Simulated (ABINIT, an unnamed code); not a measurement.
An unnamed-code input for a self-consistent single point of Pd (Fm-3m, 1 atom in the cell) (DFT, PBE, plane waves, PAW files):

Unnamed-code input:
```yaml
crystal:
  lattice:
    - [0.00000000, 1.99194700, 1.99194700]
    - [1.99194700, 0.00000000, 1.99194700]
    - [1.99194700, 1.99194700, 0.00000000]
  atoms:
    - { symbol: Pd, position_ang: [0.00000000, 0.00000000, 0.00000000], spin: 1.0 }
basis:
  ecutwfc: 30.9 Ry
kpoints:
  mp_grid: { grid: [10, 10, 10] }
hamiltonian:
  xc: pbe
  pseudopotentials: { paw: { folder: ./paw }, kind: paw }
magnetization:
  spin_polarized: true
scf:
  occupations: { method: gaussian, width: 0.02 Ry }
output:
  forces: true
  eigenvalues: true
  stress: true
```

Translate this input to ABINIT.

This is the input that was run; spellings and numerical settings could be chosen otherwise.

```
# Pd, JTH v2.0 PBE PAW
pp_dirpath "./"
pseudos "Pd.GGA_PBE-JTH.xml"
acell 3*1.0
rprim
         0.0000000000    3.7642342848    3.7642342848
         3.7642342848   -0.0000000000    3.7642342848
         3.7642342848    3.7642342848   -0.0000000000
natom 1
ntypat 1
znucl 46
typat 1
xcart
         0.0000000000    0.0000000000    0.0000000000
      Angstrom
ecut 653 eV
pawecutdg 1306 eV
pawxcdev 0
ixc 11
nsppol 2
spinat 0 0 1
occopt 7
tsmear 0.272 eV
nband 15
kptopt 1
ngkpt 10 10 10
nshiftk 1
shiftk 0 0 0
nstep 60
toldfe 1.0e-09
prtwf 0
prtden 0
prtvol 1
enunit 1
```

Basis, cutoffs, solver keys and any potentials are the target program's own. This input uses DFT, PBE, plane waves, PAW (JTH v2.0 PBE PAW). The width in Ry is rounded to four decimals. Both were run: pressure -4.62 GPa in the unnamed code and -4.76 in ABINIT; size of the net moment 0.00 μB/atom in the unnamed code and 0.00 in ABINIT. The unnamed code's pressure is the one without its finite-basis correction.

On the unnamed code: the starting cell comes from a database of computed structures (which also holds hypothetical and non-ambient phases and stackings), without a prior relaxation at this level. Its lattice was rescaled by a random factor within 2.5 % of one. The starting moments vanished: the run ended non-magnetic. The program warned that a starting moment was not kept. With a pressure of about -5 GPa the cell is away from its equilibrium volume at this level.

On ABINIT: the starting cell comes from a database of computed structures (which also holds hypothetical and non-ambient phases and stackings), without a prior relaxation at this level. Its lattice was rescaled by a random factor within 2.5 % of one. The starting moments vanished: the run ended non-magnetic. With a pressure of about -5 GPa the cell is away from its equilibrium volume at this level.
